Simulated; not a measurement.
NH2 on the 1x1 (0001) surface of corundum (cut with top plane Al), one in a 1x1 cell, started at the site 'top Al'

Host crystal: corundum, with a band gap (PBE, scalar-relativistic without spin-orbit coupling).

All values below come from r2SCAN, at the PBE geometry (plane waves to 500 eV, PAW).

Model: 23-atom slab, 6.7 Å thick at the start under the adsorbate (thin: gaps and levels are the slab's own), 6x6x1 mesh, Fermi-Dirac 0.01 eV, dipole correction, single point; no symmetry held, on the structure that PBE left; spin-polarised, ending with 1.0 μB a cell, as for one unpaired electron; orders that need a larger cell were not tried, no spin-orbit, no U, no dispersion correction. Its gap by band count is narrow, 0.04 eV on this mesh, and the smearing reaches across it. The program's check for a lower electronic state was not made. It is one chosen start, not shown to be the lowest state of the adsorbate.

adsorption energy against NH3(g) − ½ H2(g) at the same level: 1.16 eV
change of the step from the bottom to the top vacuum level, against the clean slab: -2.30 eV
height of the binding atom over the mean of the host atoms within 0.3 Å of the top one: 1.865 Å
nearest host atoms of the binding atom: Al at 1.87 Å, O at 2.94 Å, O at 2.95 Å

A negative adsorption energy means that the adsorbate is more stable on the surface than in its reference.
